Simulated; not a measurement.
Base system: GaP in the zinc blende structure (space group F-43m, No. 216; a = 5.4514 Å).

Structures relaxed with r2SCAN (PAW, no spin-orbit coupling).

Base:

Simulated powder pattern, Cu Kα1, λ = 1.54056 Å (kinematic, ideal powder, no thermal factors, no anomalous dispersion; the 8 strongest lines at most, above 2 %, up to 2θ = 90°):

| 2θ (°) | I/Imax (%) | hkl |
|---|---|---|
| 28.33 | 100 | (111) |
| 32.83 | 14 | (200) |
| 47.11 | 61 | (220) |
| 55.89 | 43 | (311) |
| 68.83 | 9.4 | (400) |
| 76.04 | 16 | (331) |
| 78.38 | 4.4 | (420) |
| 87.61 | 20 | (422) |

Now apply this change: a fraction x = 0.75 of the P sites is given to As, ordered in a cell of 8 atoms (starting symmetry P-43m) and fully relaxed.

Starting cell:

```yaml
crystal:
  lattice:
    - [-5.61441, 0.00000, 0.00000]
    - [0.00000, -5.61441, 0.00000]
    - [0.00000, 0.00000, 5.61441]
  atoms:
    - { symbol: As, position: [0.25000, 0.25000, 0.75000] }
    - { symbol: P, position: [0.75000, 0.25000, 0.25000] }
    - { symbol: As, position: [0.25000, 0.75000, 0.25000] }
    - { symbol: As, position: [0.75000, 0.75000, 0.75000] }
    - { symbol: Ga, position: [0.00000, 0.00000, 0.00000] }
    - { symbol: Ga, position: [0.50000, 0.00000, 0.50000] }
    - { symbol: Ga, position: [0.00000, 0.50000, 0.50000] }
    - { symbol: Ga, position: [0.50000, 0.50000, 0.00000] }
```

After the change:

Simulated powder pattern, Cu Kα1, λ = 1.54056 Å (kinematic, ideal powder, no thermal factors, no anomalous dispersion; the 8 strongest lines at most, above 2 %, up to 2θ = 90°):

| 2θ (°) | I/Imax (%) | hkl |
|---|---|---|
| 22.39 | 3.2 | (110) |
| 27.51 | 100 | (111) |
| 35.75 | 2.9 | (210) |
| 45.69 | 73 | (220) |
| 54.16 | 44 | (311) |
| 66.61 | 11 | (400) |
| 73.50 | 17 | (331) |
| 84.52 | 23 | (422) |

The indices refer to each structure's own conventional cell; one index is shown for lines that coincide. The space group is now P-43m (No. 215).

Each cell is one ordered arrangement of few atoms, which overstates ordering effects compared with a random alloy. Whether these cells are dynamically stable was not tested.
